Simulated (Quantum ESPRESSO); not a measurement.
Quantum ESPRESSO run on AlNi₃ (Pm-3m, 4 atoms in the cell): self-consistent single point.

Level of theory: LDA (PZ), PSlibrary PAW (LDA) pseudopotentials (plane waves; Quantum ESPRESSO).

```
AlNi3
1.0
    3.52869     0.00000     0.00000
    0.00000     3.52869     0.00000
    0.00000     0.00000     3.52869
Al Ni
1 3
Direct
  0.00000   0.00000   0.00000
  0.00000   0.50000   0.50000
  0.50000   0.00000   0.50000
  0.50000   0.50000   0.00000
```
Moments meant for the start (each program seeds them in its own way; μB, in the order of the atoms Al Ni Ni Ni): 0.0 2.0 2.0 2.0.

Reference input (self-consistent single point, DFT, PBE, plane waves, PSlibrary PAW (PBE) pseudopotentials): ecutwfc = 50 Ry; ecutrho = 300 Ry; occupations = smearing; smearing = gaussian; degauss = 0.0073499 Ry; nspin = 2; potentials = {Al: Al.pbe-n-kjpaw_psl.1.0.0.UPF, Ni: Ni.pbe-n-kjpaw_psl.1.0.0.UPF}; K_POINTS = automatic 8 8 8 0 0 0; conv_thr = 1e-09 Ry; mixing_beta = 0.2. This run's input differs from it in these lines:

```diff
@@ -27,4 +27,4 @@
 ATOMIC_SPECIES
-Al    26.9815  Al.pbe-n-kjpaw_psl.1.0.0.UPF
-Ni    58.6934  Ni.pbe-n-kjpaw_psl.1.0.0.UPF
+Al    26.9815  Al.pz-n-kjpaw_psl.1.0.0.UPF
+Ni    58.6934  Ni.pz-n-kjpaw_psl.1.0.0.UPF
 ATOMIC_POSITIONS {crystal}
```

The program printed (abridged):

```
     Self-consistent Calculation

     iteration #  1     ecut=    50.00 Ry     beta= 0.20

---- Real-time Memory Report at c_bands before calling an iterative solver
           132 MiB given to the printing process from OS
            70 MiB allocation reported by mallinfo(arena+hblkhd)
------------------

     Threshold (ethr) on eigenvalues was too large:
     Diagonalizing with lowered threshold

---- Real-time Memory Report at c_bands before calling an iterative solver
           178 MiB given to the printing process from OS
            78 MiB allocation reported by mallinfo(arena+hblkhd)
------------------

   [... lines left out ...]
     absolute magnetization    =     0.62 Bohr mag/cell

     iteration # 17     ecut=    50.00 Ry     beta= 0.20

---- Real-time Memory Report at c_bands before calling an iterative solver
           193 MiB given to the printing process from OS
            92 MiB allocation reported by mallinfo(arena+hblkhd)
------------------

     Magnetic moment per site  (integrated on atomic sphere of radius R)
     atom   1 (R=0.292)  charge=  1.2973  magn= -0.0095
     atom   2 (R=0.292)  charge=  8.8201  magn=  0.1905
     atom   3 (R=0.292)  charge=  8.8201  magn=  0.1905
     atom   4 (R=0.292)  charge=  8.8201  magn=  0.1905
     End of self-consistent calculation

     the Fermi energy is    12.5890 ev

!    total energy              =    -580.16677309 Ry
     estimated scf accuracy    <          5.2E-10 Ry
     smearing contrib. (-TS)   =      -0.00164388 Ry
     internal energy E=F+TS    =    -580.16512921 Ry

      -> PAW hartree energy AE =     253.71782334 Ry
      -> PAW hartree energy PS =    -252.61692147 Ry
      -> PAW xc energy AE      =    -402.38607426 Ry
      -> PAW xc energy PS      =     126.11615748 Ry
      -> total E_H with PAW    =      74.67257529 Ry
      -> total E_XC with PAW   =    -402.14704209 Ry

     total magnetization       =     0.53 Bohr mag/cell
     absolute magnetization    =     0.62 Bohr mag/cell

     convergence has been achieved in  17 iterations

     Forces acting on atoms (cartesian axes, Ry/au):

   [... lines left out ...]
   [... zero for the other atoms too ...]

     Total force =     0.000000     Total SCF correction =     0.000000

          total   stress  (Ry/bohr**3)                   (kbar)     P=      -87.79
  -0.00059680   0.00000000   0.00000000          -87.79        0.00        0.00
   0.00000000  -0.00059680   0.00000000            0.00      -87.79        0.00
   0.00000000   0.00000000  -0.00059680            0.00        0.00      -87.79

   JOB DONE.
```

The run converged in 17 iterations. Against the reference run the pressure goes from 5.84 to -8.78 GPa and the size of the net moment goes from 0.19 to 0.13 μB/atom.

The starting cell comes from a database of computed structures (which also holds hypothetical and non-ambient phases and stackings), without a prior relaxation at this level. Its lattice was rescaled by a random factor within 2.5 % of one. The moments shrank to a small part of their start, as expected for AlNi₃, a weak itinerant ferromagnet. With a pressure of about -9 GPa the cell is away from its equilibrium volume at this level.

Cost on one core of a shared machine: roughly 60 s.
